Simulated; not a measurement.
Start from Se (space group P3_121, No. 152; made of chains).

```xyz
3
Lattice="4.5066 0.0000 0.0000 -2.2533 3.9028 0.0000 0.0000 0.0000 4.9888" Properties=species:S:1:pos:R:3 pbc="T T T"
Se     0.9774     0.0000     4.1574
Se    -0.4887     0.8465     0.8315
Se     1.7646     3.0563     2.4944
```

Cartesian axes are those of the cell as printed.

Level of theory: plane-wave PAW DFT at the r2SCAN level (unnamed code 500 eV), spin-orbit coupling left out, earlier PAW set.

Base values:

- Band gap: 1.33 eV
- Pressure: 0.0 kbar

It is then changed as follows: tensor shear ε_yz = −0.76 % (engineering shear γ = -0.0152), atoms relaxed at fixed cell.

Problem. How does this affect the band gap and pressure?

Solution. The band gap drops by 0.02 eV, from 1.33 eV to 1.31 eV; the pressure (mean of the normal stresses, compression positive) hardly moves (0.0 kbar against 0.1 kbar).

The cells carry an imposed strain or load. Stability against distortions was not tested. No dispersion term is included, though the crystal is made of layers, chains or molecules, so its spacings can come out too wide.
